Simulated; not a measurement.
Starting structure for the (10-10) surface of W2C in its 1x1 cell (cut with top plane C + 2 W, bottom plane C + 2 W), outermost plane spacing 1.51 Å in the ideal cut (one of several cuts of this face).

```
CELL_PARAMETERS angstrom
      4.77666     0.00000     0.00000
      0.00000     5.24244     0.00000
      0.00000     0.00000    28.50000
ATOMIC_POSITIONS crystal
  C  0.50000 0.00000 0.28760
  W  0.24756 0.66611 0.28778
  W  0.75244 0.33389 0.28778
  C  0.00000 0.50000 0.34070
  W  0.24756 0.16778 0.34070
  W  0.75244 0.83222 0.34070
  W  0.24756 0.66611 0.39362
  W  0.75244 0.33389 0.39362
  C  0.50000 0.00000 0.39380
  C  0.50000 0.50000 0.44690
  W  0.24756 0.16611 0.44708
  W  0.75244 0.83389 0.44708
  C  0.00000 0.00000 0.50000
  W  0.24756 0.66778 0.50000
  W  0.75244 0.33222 0.50000
  W  0.24756 0.16611 0.55292
  W  0.75244 0.83389 0.55292
  C  0.50000 0.50000 0.55310
  C  0.50000 0.00000 0.60620
  W  0.24756 0.66611 0.60638
  W  0.75244 0.33389 0.60638
  C  0.00000 0.50000 0.65930
  W  0.24756 0.16778 0.65930
  W  0.75244 0.83222 0.65930
  W  0.24756 0.66611 0.71222
  W  0.75244 0.33389 0.71222
  C  0.50000 0.00000 0.71240
```

All values below come from PBE (plane waves to 420 eV, PAW).

Set-up: 27 atoms, C9W18, 12.1 Å thick at the start; mesh 8x7x1; 0.1 eV smearing; dipole correction on; all atoms relaxed; held to the start's symmetry, so lower structures may exist; no spin, no spin-orbit, no U.

Which atoms move most when this structure relaxes, how far, and what energy is gained?

the energy falls by 1.87 eV. Moves over a fifth of the largest (Å, atoms counted from 1):

```
atom     Δx     Δy     Δz
----  -----  -----  -----
W2     0.24   0.01   0.16
W3    -0.24  -0.01   0.16
W25    0.24   0.01  -0.16
W26   -0.24  -0.01  -0.16
C1     0.00   0.00  -0.10
C27    0.00   0.00   0.10
C4     0.00   0.00  -0.09
C22    0.00   0.00   0.09
W5    -0.02  -0.05   0.03
W6     0.02   0.05   0.03
W23   -0.02  -0.05  -0.03
W24    0.02   0.05  -0.03
```

Path of the relaxation:

```
step  E − E_final (eV)  largest force component (eV/Å)
----  ----------------  ------------------------------
1                1.874                           1.833
2                0.361                           0.794
3                0.140                           0.552
5                0.007                           0.098
6                0.002                           0.054
7                0.000                           0.036
8                0.000                           0.008
```
